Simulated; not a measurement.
The reference is Sn (space group I4_1/amd, No. 141; a = 5.949 Å, c = 3.214 Å; relaxed with 0.1 eV smearing). Axes: x, y, z lie along a, b, c of the conventional cell.

Calculations: plane-wave PAW DFT at the PBE level (unnamed code 420 eV), no spin-orbit coupling.

Before the change:

| Item | Value |
|---|---|
| Pressure | 0.0 GPa |

One thing is altered: the cell is compressed by 0.50 % along y with no lateral relaxation; the atoms relax in the strained cell.

What happens to the pressure?

The pressure (mean of the normal stresses, compression positive) goes from zero to 0.2 GPa.

What happens to the largest internal atomic displacement?

The largest internal atomic displacement comes out as 0.017 Å.

How does this affect the energy relative to the base?

The energy hardly moves.

Stability against distortions was not tested.
